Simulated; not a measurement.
Results of Hartree–Fock (PAW) for antifluorite Na₂S.

Run with plane-wave cutoff 460 eV, 8×8×8 k mesh, Fermi–Dirac smearing 0.01 eV, scalar-relativistic PAW data made under PBE.

The cell has the measured lattice: a = b = c = 6.526 Å, α = β = γ = 90.00°.

Give the computed band gap.


- band gap: 9.58 eV (on the SCF k mesh) (direct)

Note: cell and atoms aren't relaxed at this level (pressure 1.6 GPa).

The computed numbers hold no vibrational or temperature effects.
